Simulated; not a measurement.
A geometry from early in the relaxation of F on the 1x1 (001) (indexed on the two-atom tetragonal cell) surface of TiAl (cut with top plane Al), one in a 1x1 cell, started at the site 'bridge Al-Al (span 2.8 Å)'.

```xyz
6
Lattice="2.8255 0.0000 0.0000 0.0000 2.8255 0.0000 0.0000 0.0000 27.5000" Properties=species:S:1:pos:R:3 pbc="T T T"
Al     0.0000     0.0000     9.7846
Ti     1.4127     1.4127    11.6905
Al     0.0000     0.0000    13.7174
Ti     1.4127     1.4127    15.7521
Al     0.0000     0.0000    17.8477
F      0.0000     1.4127    19.0469
```

Model: 6-atom slab, 7.9 Å thick at the start under the adsorbate (thin: gaps and levels are the slab's own), 10x10x1 mesh, Fermi-Dirac 0.1 eV, dipole correction, one frame; symmetry of the start imposed; no spin, no spin-orbit, no U, no dispersion correction.

Which of the free atoms feel forces over three tenths of the largest in PBE, and what are they? Held atoms (counted from 1): 1, 2.



```
atom  Fx (eV/Å)    Fy     Fz
----  ---------  ----  -----
Al5        0.00  0.00  -1.16
F6         0.00  0.00   0.79
```
